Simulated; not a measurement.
We look at the strain energy of Zn, cell A over cell B. The value is E(A) − E(B), in meV per atom.

A: Zn (hcp, P6₃/mmc), 2 atoms in the cell, strained: lattice held at the given values, k-point mesh 20×20×10 on the run's own vectors.
```
CELL_PARAMETERS angstrom
      2.69168     0.00000     0.00000
     -1.34584     2.33106     0.00000
      0.00000     0.00000     4.84502
ATOMIC_POSITIONS crystal
  Zn 0.00000 0.00000 0.00000
  Zn 0.33333 0.66667 0.50000
```

B: Zn (hcp, P6₃/mmc), 2 atoms in the cell, strained: lattice held at the given values, k-point mesh 20×20×9 on the run's own vectors.
```
CELL_PARAMETERS angstrom
      2.66433     0.00000     0.00000
     -1.33217     2.30738     0.00000
      0.00000     0.00000     4.94500
ATOMIC_POSITIONS crystal
  Zn 0.00000 0.00000 0.00000
  Zn 0.33333 0.66667 0.50000
```

Computed with an electronic-structure code (plane waves, PAW), its PAW set soft_1, cutoff 420 eV, 500 eV for r2SCAN. The structures are at rest with PBE, within the held lattices; other levels are single points on them. Neutral cells; Fermi-Dirac smearing of at most 0.10 eV in the solids, energies taken to zero width. The lattices are those relaxed with PBE or held as stated, so at other levels the solids can be strained, which adds to the spread. A dispersion term (D3(BJ), or D4 for r2SCAN) was computed beside these levels and is taken off wherever the name lacks it. Static lattices, no vibrational contributions.

Problem. Give the value at the level r2SCAN.

Solution. 4 meV/atom for A less B, so B is the lower at this level.

Problem. What do the other levels give, and how wide is the spread?

Solution. 
```tsv
Functional	value (meV/atom)	less r2SCAN
PBE	3	-2
```

The levels span only about 2 meV/atom (differences taken before rounding), too little to tell them apart.

The program is a quantum-chemistry and plane-wave code.
